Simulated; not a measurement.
Take SrO in the rock salt structure (space group Fm-3m, No. 225; a = 5.122 Å) as the base. Axes: x, y, z lie along the cube axes.

All numbers come from PBEsol (PAW; 420 eV plane waves; no SOC).

Perturbation: the cell is scaled by 1.0163 in all directions; the atoms relax in the strained cell.

Predict the stress tensor and what it implies for the stiffness.

Stress of the strained cell less that of the base (GPa, compression positive):
```
  -4.08    0.00    0.00
   0.00   -4.08    0.00
   0.00    0.00   -4.08
```

Then B = −ΔP/(ΔV/V₀) with ΔV/V₀ = 0.0497 gives secant stiffness values (nonlinear terms included at this strain): B ≈ 82 GPa.

As a check, the harmonic strain energy −½ V₀ Δσ:ε is 10 meV/atom; the computed energy rise is 11 meV/atom.

No phonon test of stability was made.
